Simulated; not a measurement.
Defect: interstitial Li in rutile SnO2, charge state +1. Computed with PBE, PAW (plane waves to 420 eV).

Settings: 72 host sites, the relaxed PBE lattice, one k-point at (0.250, 0.250, 0.250), smearing 0.01 eV, spin-restricted, no image-charge correction. No zero-point or tunnelling terms. The charge state is imposed; whether it is stable for some Fermi level was not computed. Sites that were not tried may lie lower.

Barriers: single points on a 2×2×2 k-point mesh shifted by half a step at the bands' geometries.

A. a direct jump of one Li atom; the atom moves 1.62 Å along (0.00, 0.00, -0.50) of the unit cell; the moving atom starts with neighbours 4 O at 1.87 Å and ends with 4 O at 1.87 Å; saddle order not checked, on a symmetry element.
B. a direct jump of one Li atom; the atom moves 3.41 Å along (-0.50, -0.50, 0.00) of the unit cell; the moving atom starts with neighbours 4 O at 1.87 Å and ends with 4 O at 1.87 Å; saddle order not checked, on a symmetry element.

A band can be held on a symmetry element, so unchecked saddle points there may be too high.

**Question.** Rank these by forward barrier (lowest first), as PBE, PAW gives it.

**Answer.** A (0.13 eV), B (2.00 eV)
